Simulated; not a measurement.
A structure of rock-salt CaO (1 1 1) on 3C silicon carbide (1 1 1) (film strained to the substrate, faces as cut) off equilibrium:

```xyz
72
Lattice="6.1943 0.0000 0.0112 3.0971 5.3644 0.0050 -0.5947 0.6669 27.1538" Properties=species:S:1:pos:R:3 pbc="T T T"
C      7.7434     1.0740     0.9129
C      2.8272     1.3822     0.9402
C      7.6020     4.1182     0.9394
C      6.2970     3.9540     0.8575
C      6.8238     4.9306     3.4643
C      3.7733     4.8029     3.2118
C      5.3088     2.1329     3.1662
C      2.1586     2.2467     3.4596
C      3.7692     3.1336     5.8310
C      6.8051     3.1319     5.8886
C      2.1643     0.4493     5.8832
C      5.3174     0.4616     5.8268
C      0.6349     1.3673     8.3864
C      3.7486     1.3703     8.3593
C      2.1997     4.0549     8.3672
C      5.2843     4.0520     8.4087
C      6.8354     4.9556    10.9142
C      3.7337     4.9482    10.9433
C      5.2726     2.2432    10.9266
C      2.1935     2.2557    10.8739
C      3.7248     3.1413    13.4371
C      6.8020     3.1415    13.3174
C      2.1836     0.4596    13.5072
C      5.2827     0.4564    13.5503
Si     2.1002     4.0075     2.7315
Si     5.4425     3.9382     2.6431
Si     0.7623     1.2270     2.6705
Si     3.6160     1.3278     2.7261
Si     5.3012     2.2292     5.1322
Si     2.1782     2.2481     5.2950
Si     6.8282     4.9319     5.2977
Si     3.7562     4.9040     5.1531
Si     2.1845     0.4716     7.7650
Si     5.2986     0.4763     7.7222
Si     3.7528     3.1610     7.7271
Si     6.8294     3.1566     7.7736
Si     2.1942     4.0593    10.2628
Si     5.2803     4.0415    10.3044
Si     0.6301     1.3631    10.2776
Si     3.7441     1.3658    10.2520
Si     5.2408     2.2182    12.8295
Si     2.2059     2.2470    12.7381
Si     6.8280     4.9655    12.7988
Si     3.7374     4.9267    12.8359
Si     2.1345     1.0553    15.2984
Si     5.2495    -0.1825    15.3281
Si     3.2636     3.1067    15.4788
Si     6.8685     3.1309    15.1299
Ca     6.9014     2.9707    18.1298
Ca     3.7687     1.1589    18.1171
Ca     3.7855     4.8877    18.1184
Ca     5.7950     1.2485    20.8724
Ca     5.8135     4.7944    20.8700
Ca     2.7233     3.0202    20.8373
Ca     7.8699     4.8661    23.5977
Ca     4.7047     3.0920    23.6158
Ca     1.6464     1.2476    23.5906
Ca     6.7866     3.1591    26.1398
Ca     3.6819     1.2727    26.2880
Ca     3.6866     4.9766    26.5716
O      5.4647     0.7766    16.6799
O      5.4022     5.4312    16.6275
O      2.9910     3.0361    17.1862
O      7.8450     4.7697    19.5366
O      4.8734     3.0163    19.5141
O      1.6558     1.2589    19.5335
O      6.8282     3.0392    22.2573
O      3.7316     1.2673    22.2251
O      3.7201     4.8267    22.2175
O      5.7565     1.2777    25.0251
O      5.7524     4.9148    24.8969
O      2.6973     3.1014    24.9792
```

These are PBE (plane waves to 420 eV, PAW) values and carry that method's errors. Spin–orbit coupling is left out; the runs are not spin-polarised. Its k-point mesh 4×4×1, Fermi–Dirac width 0.05 eV.

What forces act on the atoms (eV/Å, in the order given), and what is the pressure?


```json
[
 {"atom": "C1", "Fx": "-0.989", "Fy": "0.025", "Fz": "0.579"},
 {"atom": "C2", "Fx": "0.706", "Fy": "-0.305", "Fz": "-0.184"},
 {"atom": "C3", "Fx": "2.210", "Fy": "-0.295", "Fz": "0.112"},
 {"atom": "C4", "Fx": "-1.672", "Fy": "-0.418", "Fz": "-0.358"},
 {"atom": "C5", "Fx": "-0.152", "Fy": "0.033", "Fz": "-0.548"},
 {"atom": "C6", "Fx": "0.211", "Fy": "-0.131", "Fz": "0.024"},
 {"atom": "C7", "Fx": "0.138", "Fy": "-0.104", "Fz": "0.080"},
 {"atom": "C8", "Fx": "-0.184", "Fy": "-0.067", "Fz": "-0.751"},
 {"atom": "C9", "Fx": "-0.184", "Fy": "-0.013", "Fz": "-0.111"},
 {"atom": "C10", "Fx": "0.221", "Fy": "0.145", "Fz": "-0.202"},
 {"atom": "C11", "Fx": "0.176", "Fy": "0.059", "Fz": "-0.141"},
 {"atom": "C12", "Fx": "-0.143", "Fy": "-0.153", "Fz": "-0.098"},
 {"atom": "C13", "Fx": "0.036", "Fy": "-0.012", "Fz": "0.092"},
 {"atom": "C14", "Fx": "-0.062", "Fy": "-0.050", "Fz": "-0.132"},
 {"atom": "C15", "Fx": "-0.058", "Fy": "-0.014", "Fz": "-0.185"},
 {"atom": "C16", "Fx": "0.013", "Fy": "-0.049", "Fz": "0.073"},
 {"atom": "C17", "Fx": "-0.063", "Fy": "0.057", "Fz": "-0.191"},
 {"atom": "C18", "Fx": "0.038", "Fy": "0.016", "Fz": "-0.264"},
 {"atom": "C19", "Fx": "-0.008", "Fy": "-0.117", "Fz": "-0.036"},
 {"atom": "C20", "Fx": "-0.016", "Fy": "-0.028", "Fz": "-0.312"},
 {"atom": "C21", "Fx": "-0.216", "Fy": "-0.059", "Fz": "0.048"},
 {"atom": "C22", "Fx": "0.288", "Fy": "0.136", "Fz": "-0.720"},
 {"atom": "C23", "Fx": "-0.215", "Fy": "0.539", "Fz": "-0.591"},
 {"atom": "C24", "Fx": "-0.177", "Fy": "-0.469", "Fz": "-0.671"},
 {"atom": "Si25", "Fx": "0.189", "Fy": "0.413", "Fz": "0.035"},
 {"atom": "Si26", "Fx": "-0.507", "Fy": "0.521", "Fz": "0.187"},
 {"atom": "Si27", "Fx": "-0.581", "Fy": "0.466", "Fz": "0.059"},
 {"atom": "Si28", "Fx": "0.663", "Fy": "0.041", "Fz": "0.383"},
 {"atom": "Si29", "Fx": "-0.041", "Fy": "-0.195", "Fz": "0.519"},
 {"atom": "Si30", "Fx": "0.046", "Fy": "0.027", "Fz": "0.095"},
 {"atom": "Si31", "Fx": "0.011", "Fy": "0.092", "Fz": "0.044"},
 {"atom": "Si32", "Fx": "-0.014", "Fy": "-0.107", "Fz": "0.393"},
 {"atom": "Si33", "Fx": "-0.150", "Fy": "-0.043", "Fz": "0.048"},
 {"atom": "Si34", "Fx": "0.150", "Fy": "0.101", "Fz": "0.170"},
 {"atom": "Si35", "Fx": "0.169", "Fy": "-0.081", "Fz": "0.202"},
 {"atom": "Si36", "Fx": "-0.185", "Fy": "-0.160", "Fz": "0.072"},
 {"atom": "Si37", "Fx": "0.021", "Fy": "-0.090", "Fz": "0.257"},
 {"atom": "Si38", "Fx": "-0.029", "Fy": "0.056", "Fz": "0.027"},
 {"atom": "Si39", "Fx": "0.030", "Fy": "-0.015", "Fz": "-0.038"},
 {"atom": "Si40", "Fx": "-0.045", "Fy": "0.014", "Fz": "-0.059"},
 {"atom": "Si41", "Fx": "-0.038", "Fy": "0.262", "Fz": "0.346"},
 {"atom": "Si42", "Fx": "-0.178", "Fy": "0.105", "Fz": "0.524"},
 {"atom": "Si43", "Fx": "-0.013", "Fy": "-0.304", "Fz": "0.531"},
 {"atom": "Si44", "Fx": "-0.025", "Fy": "-0.073", "Fz": "0.557"},
 {"atom": "Si45", "Fx": "0.406", "Fy": "-0.316", "Fz": "-0.009"},
 {"atom": "Si46", "Fx": "0.331", "Fy": "0.381", "Fz": "0.205"},
 {"atom": "Si47", "Fx": "0.422", "Fy": "-0.089", "Fz": "-0.977"},
 {"atom": "Si48", "Fx": "0.048", "Fy": "-0.051", "Fz": "1.273"},
 {"atom": "Ca49", "Fx": "0.342", "Fy": "0.042", "Fz": "0.025"},
 {"atom": "Ca50", "Fx": "-0.117", "Fy": "0.237", "Fz": "0.152"},
 {"atom": "Ca51", "Fx": "-0.184", "Fy": "-0.205", "Fz": "0.171"},
 {"atom": "Ca52", "Fx": "0.056", "Fy": "0.071", "Fz": "0.104"},
 {"atom": "Ca53", "Fx": "0.029", "Fy": "-0.033", "Fz": "0.090"},
 {"atom": "Ca54", "Fx": "-0.074", "Fy": "0.035", "Fz": "0.032"},
 {"atom": "Ca55", "Fx": "0.013", "Fy": "0.011", "Fz": "-0.191"},
 {"atom": "Ca56", "Fx": "0.001", "Fy": "0.054", "Fz": "-0.293"},
 {"atom": "Ca57", "Fx": "0.004", "Fy": "0.003", "Fz": "-0.287"},
 {"atom": "Ca58", "Fx": "0.252", "Fy": "0.171", "Fz": "0.215"},
 {"atom": "Ca59", "Fx": "0.099", "Fy": "-0.462", "Fz": "-0.181"},
 {"atom": "Ca60", "Fx": "-0.313", "Fy": "0.060", "Fz": "-0.218"},
 {"atom": "O61", "Fx": "-0.333", "Fy": "-0.813", "Fz": "-0.072"},
 {"atom": "O62", "Fx": "-0.276", "Fy": "0.736", "Fz": "-0.011"},
 {"atom": "O63", "Fx": "-0.051", "Fy": "0.112", "Fz": "0.126"},
 {"atom": "O64", "Fx": "-0.148", "Fy": "0.070", "Fz": "-0.172"},
 {"atom": "O65", "Fx": "0.236", "Fy": "0.027", "Fz": "-0.109"},
 {"atom": "O66", "Fx": "-0.126", "Fy": "-0.019", "Fz": "-0.182"},
 {"atom": "O67", "Fx": "-0.004", "Fy": "0.017", "Fz": "0.176"},
 {"atom": "O68", "Fx": "0.021", "Fy": "0.024", "Fz": "0.115"},
 {"atom": "O69", "Fx": "-0.015", "Fy": "0.018", "Fz": "0.153"},
 {"atom": "O70", "Fx": "-0.070", "Fy": "0.144", "Fz": "-0.005"},
 {"atom": "O71", "Fx": "0.007", "Fy": "0.102", "Fz": "-0.052"},
 {"atom": "O72", "Fx": "0.070", "Fy": "-0.079", "Fz": "0.057"}
]
```

Pressure: -1.28 GPa.
